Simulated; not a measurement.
A periodic model of amorphous Ga₂₄O₃₉Lu₂:

```
CELL_PARAMETERS angstrom
      9.01155     0.03275    -0.21009
      0.03275     9.47622    -0.07985
     -0.21009    -0.07985     9.56846
ATOMIC_POSITIONS crystal
  Ga 0.22733 0.59891 0.24619
  Ga 0.07207 0.24176 0.81456
  Ga 0.35906 0.71282 0.76275
  Ga 0.06754 0.78596 0.95532
  Ga 0.03189 0.58320 0.67982
  Ga 0.03636 0.90328 0.43250
  Ga 0.01448 0.09886 0.11713
  Ga 0.72582 0.83829 0.24129
  Ga 0.75213 0.98195 0.95901
  Ga 0.31503 0.00916 0.92014
  Ga 0.74804 0.33558 0.05969
  Ga 0.21296 0.30342 0.32583
  Ga 0.48215 0.34312 0.20318
  Ga 0.35352 0.94205 0.25801
  Ga 0.72960 0.66273 0.88147
  Ga 0.08278 0.44608 0.02300
  Ga 0.49868 0.43958 0.89022
  Ga 0.24739 0.09522 0.57675
  Ga 0.55975 0.95503 0.69144
  Ga 0.57870 0.10926 0.42087
  Ga 0.48724 0.68508 0.44401
  Ga 0.84239 0.08027 0.62355
  Ga 0.78244 0.75378 0.55245
  Ga 0.33668 0.43296 0.58330
  O  0.91554 0.43999 0.12685
  O  0.44853 0.49594 0.43948
  O  0.23475 0.96394 0.41467
  O  0.46282 0.08923 0.58017
  O  0.29156 0.42167 0.16585
  O  0.09931 0.24011 0.00788
  O  0.48322 0.37414 0.71003
  O  0.40808 0.20295 0.31427
  O  0.03204 0.04469 0.57008
  O  0.23873 0.59412 0.64990
  O  0.98558 0.74877 0.54445
  O  0.79563 0.14156 0.07129
  O  0.23415 0.12594 0.77600
  O  0.13229 0.64189 0.07492
  O  0.67628 0.38303 0.24349
  O  0.24835 0.99996 0.10142
  O  0.52214 0.29876 0.01602
  O  0.97366 0.95462 0.98412
  O  0.21574 0.28468 0.52664
  O  0.71945 0.79878 0.04034
  O  0.69399 0.63969 0.68117
  O  0.03968 0.19963 0.28757
  O  0.22981 0.83478 0.84840
  O  0.73502 0.22553 0.49168
  O  0.71931 0.45820 0.89694
  O  0.48477 0.63357 0.89895
  O  0.56323 0.97117 0.26913
  O  0.36363 0.73970 0.28788
  O  0.51082 0.97870 0.88147
  O  0.91902 0.90340 0.27032
  O  0.87465 0.22861 0.75449
  O  0.45316 0.79538 0.61173
  O  0.71777 0.94679 0.51730
  O  0.75804 0.95758 0.76720
  O  0.90715 0.47221 0.56289
  O  0.93881 0.68077 0.83715
  O  0.10126 0.43860 0.82580
  O  0.68232 0.69956 0.37670
  O  0.11779 0.49108 0.36105
  Lu 0.72465 0.39280 0.66565
  Lu 0.89547 0.38157 0.35198
```

Methods: PBE, scalar-relativistic without spin-orbit coupling; r2SCAN, scalar-relativistic without spin-orbit coupling; HSE06, scalar-relativistic without spin-orbit coupling. Neutral PBE cell, which sets geometry, pressure and energy: sampling: a 2×2×2 Γ-centred mesh; Fermi-Dirac width 0.02 eV; no spin polarisation. Exact exchange is cut at the faces of this 9 Å cell, which leaves hybrid gaps a finite-size error.

The cell was made by melting and quenching with the CHGNet potential and then relaxed with DFT. O atoms were pushed apart during the dynamics, to hinder bonds among them. The hot cell started wider than the set density and was brought back towards it in steps. It is the lowest in DFT energy of 2 quenches. It is a model cell: composition and starting density were chosen by hand, and all elements were melted together. No dispersion term was used. The simulated quench is rapid and tends to freeze in more defects than a deposited or slowly cooled glass has. Values belong to this one cell and scatter from quench to quench. The volume was held where the preparation left it and the shape relaxed.

Give the pressure and the spacing of the highest filled and lowest empty levels.


- Pressure on a 2×2×2 Γ-centred mesh: 1.55 GPa
- Largest force and stress component on that mesh (the relaxation ran on the zone centre alone): 0.06 eV/Å and 1.6 GPa
- Level gap on a 2×2×2 Γ-centred mesh (PBE): 1.77 eV
- Level gap at the zone centre (PBE): 1.81 eV
- Level gap at the zone centre (r2SCAN): 2.33 eV
- Level gap at the zone centre (HSE06): 3.49 eV
- Distance between the nearest levels spread over more than a fifth of the atoms or a third of the atoms of their main element (six at least) (PBE, zone centre): 2.17 eV

At PBE and the zone centre, how localised are the states just below and above the Fermi level (participation number: the atoms over which a state spreads)?

The highest filled state is spread over 9.2 atoms' worth, largest on O63, with weights by element (charge in smoothed Voronoi cells) O 0.93, Ga 0.04, Lu 0.03. The lowest empty state is spread over 57.0 atoms' worth, largest on Ga8, with weights by element (charge in smoothed Voronoi cells) O 0.54, Ga 0.44, Lu 0.02.

At PBE the levels at the filled edge of the gap are localised (band-tail or defect states), and the nearest spread-out levels lie 2.2 eV apart at the zone centre.

Cut-offs for bonds: Ga-Ga 2.68 Å, Ga-O 2.40 Å, Ga-Lu 3.40 Å, O-O 1.58 Å, O-Lu 2.78 Å, Lu-Lu 4.11 Å. Two cations that share two anions don't count as bonded, nor two that share one unless they lie closer than Ga-Ga 2.61 Å, Ga-Lu 3.31 Å, Lu-Lu 4.00 Å.

Added carriers, by PBE, scalar-relativistic without spin-orbit coupling on the zone centre alone. Charged cells keep the cell fixed and stand in a uniform background, with no image correction, at a width of 0.01 eV; where the count is odd the moment is locked at 1 μB, unless the neutral cell bore moments. Each starts from the undistorted neutral geometry alone. PBE's self-interaction favours spread-out carriers, so it can miss traps that a hybrid finds.

What happens at PBE when the cell takes an extra electron and the atoms relax?

Relaxation lowers the charged cell by 0.02 eV. The largest moves are O54 0.03 Å, O62 0.03 Å, Ga17 0.03 Å, O45 0.02 Å. The level that holds the added charge spreads over 56.9 atoms' worth, most on Ga8 (weight 0.04): a carrier spread over the cell. No bond crosses its cut-off with a change of over 0.15 Å (metal-metal contacts aside). Made neutral again at that geometry, the cell lies +0.02 eV from the neutral start.

What happens at PBE when the cell takes a hole and the atoms relax?

Relaxation lowers the charged cell by 0.12 eV. The largest moves are Ga13 0.10 Å, O56 0.10 Å, O41 0.08 Å, O29 0.08 Å. The level that was emptied spreads over 9.5 atoms' worth, most on O45 (weight 0.18): a partly localised carrier. No bond crosses its cut-off with a change of over 0.15 Å (metal-metal contacts aside). Made neutral again at that geometry, the cell lies +0.19 eV from the neutral start.
